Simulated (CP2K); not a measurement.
Input and output of a self-consistent single point for HgI2 (Cmc2_1, 6 atoms in the cell) (CP2K).

Method: PBEsol, GPW, DZVP-MOLOPT-PBE-GTH basis, GTH-PBE potentials (POTENTIAL_UZH) run with CP2K.

The change in words: lattice scaled by 0.98. Reference geometry:
```
HgI2
1.0
    4.44855     0.00000     0.00000
   -1.71329     4.10539     0.00000
    0.00000     0.00000    13.90428
Hg I
2 4
Direct
  0.65651   0.34349   0.00125
  0.34349   0.65651   0.50125
  0.60265   0.39735   0.63110
  0.39735   0.60265   0.13110
  0.08497   0.91503   0.37094
  0.91503   0.08497   0.87094
```

Reference input (self-consistent single point, DFT PBEsol, GPW, DZVP-MOLOPT-PBE-GTH basis, GTH-PBE potentials (POTENTIAL_UZH)): CUTOFF = 500 Ry; REL_CUTOFF = 40 Ry; KPOINTS/SCHEME = MONKHORST-PACK 4 4 1; GAMMA_CENTERED = T; XC_FUNCTIONAL = PBE:PBESOL; Hg/BASIS_SET = DZVP-MOLOPT-PBE-GTH-q12; Hg/POTENTIAL = GTH-PBE-q12; I/BASIS_SET = DZVP-MOLOPT-PBE-GTH-q7; I/POTENTIAL = GTH-PBE-q7; METHOD = GPW; EPS_DEFAULT = 1e-10; NGRIDS = 5. This run's input differs from it in these lines:

```diff
@@ -63,5 +63,5 @@
     &CELL
-      A 4.44854600 0.00000000 0.00000000
-      B -1.71329200 4.10538600 0.00000000
-      C 0.00000000 0.00000000 13.90428200
+      A 4.35957600 0.00000000 0.00000000
+      B -1.67902600 4.02327900 0.00000000
+      C 0.00000000 0.00000000 13.62619600
       PERIODIC XYZ
```

The program printed (abridged):

```
 SCF WAVEFUNCTION OPTIMIZATION

  Step     Update method      Time    Convergence         Total energy    Change
     1 NoMix/Diag. 0.30E+00      -     1.98718400      -128.1115076239 -1.28E+02
     2 Broy./Diag. 0.30E+00      -     0.02271837      -129.1186402294 -1.01E+00
     3 Broy./Diag. 0.30E+00      -     0.08553789      -128.4522700855  6.66E-01
     4 Broy./Diag. 0.30E+00      -     0.03265579      -127.8899524238  5.62E-01
     5 Broy./Diag. 0.30E+00      -     0.01691991      -127.9203971177 -3.04E-02
     6 Broy./Diag. 0.30E+00      -     0.00209645      -127.9576263544 -3.72E-02
   [... 15 lines left out ...]
    22 Broy./Diag. 0.30E+00      -     0.00000078      -127.8606661334 -3.76E-07
    23 Broy./Diag. 0.30E+00      -     0.00000028      -127.8606658234  3.10E-07
    24 Broy./Diag. 0.30E+00      -     0.00000031      -127.8606648859  9.38E-07
    25 Broy./Diag. 0.30E+00      -     0.00000006      -127.8606653105 -4.25E-07
  *** SCF run converged in    25 steps ***

  Overlap energy of the core charge distribution:               0.00000006976184
  Self energy of the core charge distribution:               -241.25971502410189
  Core Hamiltonian energy:                                     63.62937336247519
  Hartree energy:                                              70.45675626401342
  Exchange-correlation energy:                                -20.68707998265598

  Total energy:                                              -127.86066531050743

                     Mulliken Population Analysis

 #  Atom  Element  Kind  Atomic population                           Net charge
       1     Hg       1         11.909238                              0.090762
       2     Hg       1         11.909238                              0.090762
   [... lines left out ...]

 STRESS| Analytical stress tensor [bar]
 STRESS|                        x                   y                   z
 STRESS|      x        3.21751021445E+04  -1.80842915093E+04   1.83377911919E-03
 STRESS|      y       -1.80842915093E+04   1.70808811559E+04  -1.30974903362E-03
 STRESS|      z        1.83377911919E-03  -1.30974903362E-03   3.82004453213E+04
 STRESS| 1/3 Trace                                             2.91521428739E+04
```

The run converged in 25 iterations. Against the reference run the free energy goes up by 27.8 meV/atom, the pressure goes from 0.79 to 2.92 GPa, the largest force goes from 0.436 to 1.072 eV/Å and the gap on the mesh goes from 2.245 to 2.335 eV.

The starting cell comes from a database of computed structures (which also holds hypothetical and non-ambient phases and stackings), without a prior relaxation at this level. Its lattice was rescaled by a random factor within 2.5 % of one. For this run, on top of that: lattice scaled by 0.98. Spin-orbit coupling is off. Values carry the incompleteness of an atom-centred basis. The potentials were made for another functional than the one used. Forces in this geometry exceed 1 eV/Å.

Cost on one core of a shared machine: roughly 50 s.
